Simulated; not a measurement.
# What O on a Li site (antisite), symmetric start does to LiTaO3

Start from a 20-atom supercell of LiTaO₃ (space group R3c, No. 161; a = 5.1390 Å, c = 13.7649 Å (hexagonal axes)) at its relaxed geometry.

The change: one Li atom is replaced by O, atoms relaxed at fixed cell.

All numbers come from Kohn–Sham DFT with the PBEsol functional, run with PAW and 420 eV plane waves, spin-orbit coupling left out, earlier PAW set. k-mesh 5×4×5 (Γ-centred); smearing 0.01 eV (Fermi–Dirac).

```json
{
  "pressure": "3.0 GPa (base 0.0 GPa)",
  "gap_of_the_supercell": "0.96 eV (base 3.80 eV)",
  "total_moment_of_the_cell": "3.0 μB",
  "energy_gained_by_relaxation": "0.33 eV",
  "largest_displacement_of_a_host_atom_from_its_site_in_the_perfect_cell": "0.15 Å"
}
```

Final structure:

```yaml
crystal:
  lattice:
    - [5.13899, 0.00000, 0.00000]
    - [0.00000, 5.93400, 4.58828]
    - [0.00000, -2.96700, 4.58828]
  atoms:
    - { symbol: O, position: [0.00824, 0.71194, 0.42689] }
    - { symbol: Li, position: [0.49442, 0.20932, 0.91458] }
    - { symbol: Li, position: [0.00656, 0.20244, 0.41177] }
    - { symbol: Li, position: [0.49402, 0.70579, 0.90282] }
    - { symbol: Ta, position: [0.99896, 0.98583, 0.97526] }
    - { symbol: Ta, position: [0.50198, 0.48997, 0.47659] }
    - { symbol: Ta, position: [0.99408, 0.48633, 0.98813] }
    - { symbol: Ta, position: [0.50546, 0.99711, 0.48012] }
    - { symbol: O, position: [0.87143, 0.74595, 0.99192] }
    - { symbol: O, position: [0.37287, 0.24793, 0.51217] }
    - { symbol: O, position: [0.31436, 0.56060, 0.18292] }
    - { symbol: O, position: [0.80567, 0.06966, 0.68513] }
    - { symbol: O, position: [0.81739, 0.42927, 0.31308] }
    - { symbol: O, position: [0.31877, 0.94386, 0.81215] }
    - { symbol: O, position: [0.21202, 0.55508, 0.70582] }
    - { symbol: O, position: [0.69422, 0.06415, 0.18587] }
    - { symbol: O, position: [0.12074, 0.24549, 0.00510] }
    - { symbol: O, position: [0.59807, 0.74765, 0.51407] }
    - { symbol: O, position: [0.68694, 0.43976, 0.80858] }
    - { symbol: O, position: [0.18384, 0.96072, 0.30471] }
```

Cost of the whole job for the changed cell (relaxation, final SCF and bands): about 24 core-minutes (a rough figure).

Other magnetic orders, which the real material may have, were not ruled out. In so small a cell the defect repeats every few ångströms: this is an ordered compound, not a dilute defect. The added O started exactly on the Li site and relaxed without symmetry (P1); it may have stopped in a local minimum, and a lower structure, such as one with an O–O bond, was not ruled out. Spin-orbit coupling, missing from the scalar runs, can matter with Ta. A gap here joins edges of opposite spin (a spin-flip gap). The defect cell is spin-polarised and ends with 3.0 μB.
